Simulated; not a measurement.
Take Mo in the bcc (W type) structure (space group Im-3m, No. 229; a = 3.130 Å) as the base.

Now apply this change: Pb replaces 75.0 % of the Mo, ordered in a cell of 4 atoms (starting symmetry P2/m) and fully relaxed.

The other end (x = 1) is Pb in the bcc (W type) structure (space group Im-3m, No. 229; a model cell, its experimental status unchecked): 30.01 Å³/atom, gap zero; this end may not be an ambient phase.

Levels (PAW): PBEsol (420 eV, no SOC); r2SCAN (500 eV, without spin-orbit coupling).

The geometry is relaxed with PBEsol.

```
Quantity          Result
---------------  -------
PBEsol pressure  0.0 GPa
```

Question: What does r2SCAN give at this geometry for the pressure?

Answer: The pressure goes from zero to 2.4 GPa.

Single points use the geometry relaxed with PBEsol. Their cutoffs differ, which shifts pressures a little. Each cell is one ordered arrangement of few atoms, which overstates ordering effects compared with a random alloy. No phonon test of stability was made. All final runs are without spin polarisation. MoPb3 has a high density of states at the Fermi level and may be magnetic at this level. This is not the structure that Pb has at room temperature and ambient pressure.
